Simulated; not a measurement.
Here is the system:

```xyz
10
Lattice="6.7012 0.0000 0.0000 3.3506 5.8034 0.0000 3.3506 -1.9345 5.1460" Properties=species:S:1:pos:R:3 pbc="T T T"
Cs     6.7012     0.0000     3.8993
Cs     6.7012     3.8690     1.2467
Na     3.3506     1.9345     2.5730
Bi     0.0000     0.0000     0.0000
F      1.6293     0.9407     1.2714
F      5.0719     2.9282     3.8747
F      5.0719     0.9407     1.2714
F      8.3306     2.9282     3.8747
F      3.3506     3.9220     1.2714
F      3.3506    -0.0531     3.8747
```

No spin polarisation.

Method: PBEsol (PAW; 420 eV plane waves; scalar-relativistic without spin-orbit coupling), earlier PAW set. k-mesh 6×6×6 (Γ-centred); smearing 0.05 eV (Fermi–Dirac).

**Question.** What gap character does the calculation give?

**Answer.** Indirect, H₂ → Γ.

**Question.** What is the computed smallest direct gap?

**Answer.** 4.98 eV.

Spin-orbit coupling, missing from the scalar runs, can matter with Bi. The cells carry an imposed strain or load. No phonon test of stability was made. The cell was made from Cs$_{2}$NaBiF$_{6}$ (space group Fm-3m, No. 225) by this change: biaxial strain +3.55 %, plane normal [111], relaxed out of plane.
